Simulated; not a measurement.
System: ZrAl₃ (I4/mmm, No. 139). Method: r²SCAN (plane waves, PAW).

Input file:

Input:
```yaml
crystal:
  lattice:
    - [-2.0004792882, 2.0004792882, 8.6117067342]
    - [2.0004792882, -2.0004792882, 8.6117067342]
    - [2.0004792882, 2.0004792882, -8.6117067342]
  atoms:
    - { symbol: Zr, position: [0.1187242529, 0.1187242529, 0.0] }
    - { symbol: Zr, position: [0.8812757471, 0.8812757471, 0.0] }
    - { symbol: Al, position: [0.5, 0.0, 0.5] }
    - { symbol: Al, position: [0.0, 0.5, 0.5] }
    - { symbol: Al, position: [0.75, 0.25, 0.5] }
    - { symbol: Al, position: [0.25, 0.75, 0.5] }
    - { symbol: Al, position: [0.3744854976, 0.3744854976, 0.0] }
    - { symbol: Al, position: [0.6255145024, 0.6255145024, 0.0] }
basis:
  ecutwfc: 560
  ecutrho_ratio: 4
  xc_grid: 3
kpoints:
  mp_grid: { grid: [20, 20, 20] }
hamiltonian:
  xc: r2scan
  dispersion: none
  pseudopotentials: { kind: paw }
scf:
  occupations: { method: fermi_dirac, width: 0.05 }
  convergence: { dr2_threshold: 0.0000000008 }
output:
  forces: true
  stress: true
  eigenvalues: true
```

The run printed, among other lines:

```
Crystal: 8 atoms, lattice volume = 137.853 Å³
Basis set: ecut = 560 eV, 4145 PW (Γ), FFT grids on a1+a3, a2+a3, a3, exchange–correlation on 96×96×216 points (27 copies of the dense FFT grid, shifted against one another)
Bands: 29, of which v1, the nominal top of the filled ones, is band 21 counted from 1 (20 counted from 0)
Symmetry: 16 space group operations
Space group: I4/mmm (ITA 139), of the structure as read, at distance tolerance 5.2e-5 Å
k-points: 641 of 8000
Functional: x = r2scan, c = r2scan; τ floored in thin density (d = 2e-4 eV/Å³)
SCF iter   1: F=—  HF=-11636.622796 eV  |F-HF|=—  |Δ(HF+E_count)|=         —  Δρ=4.65e-3  dr2=2.90e-2  dr2_τ=4.63e-2
SCF iter   2: F=—  HF=-11636.751716 eV  |F-HF|=—  |Δ(HF+E_count)|=   1.29e-1  Δρ=3.20e-3  dr2=1.45e-2  dr2_τ=2.91e-4
  ...
SCF iter   8: F=—  HF=-11636.750030 eV  |F-HF|=—  |Δ(HF+E_count)|=   1.89e-8  Δρ=6.65e-7  dr2=9.32e-10  dr2_τ=2.43e-11
SCF iter   9: F=-11636.750030 eV  HF=-11636.750030 eV  |F-HF|=4.00e-11  |Δ(HF+E_count)|=   1.42e-9  Δρ=1.55e-7  dr2=3.70e-11  dr2_τ=9.50e-13
SCF 1 converged in 9 iterations: F = -11636.750030 eV  dr2 = 3.70e-11
SCF converged after 9 iterations
Free energy (F): -11636.750030 eV
Internal energy: -11636.733997 eV  (E = F + TS)
E sigma→0 (E₀):  -11636.742014 eV
Fermi energy:    10.441223 eV
--- Forces (eV/Å), atoms counted from 1 ---
  atom   1  Zr    -0.00000000     0.00000000     0.00076472
  atom   2  Zr     0.00000000     0.00000000    -0.00076472
  atom   3  Al     0.00000000     0.00000000    -0.00000000
  atom   4  Al     0.00000000    -0.00000000     0.00000000
  atom   5  Al     0.00000000    -0.00000000     0.00000000
  atom   6  Al    -0.00000000    -0.00000000    -0.00000000
  atom   7  Al     0.00000000    -0.00000000     0.00077049
  atom   8  Al    -0.00000000    -0.00000000    -0.00077049
--- Stress (GPa, compression-positive) ---
       -0.004295       0.000000       0.000000
        0.000000      -0.004295       0.000000
        0.000000       0.000000      -0.004257
  P = ⅓ Tr σ = -0.0043 GPa (-0.043 kbar)
```

The PAW data were made under PBE.
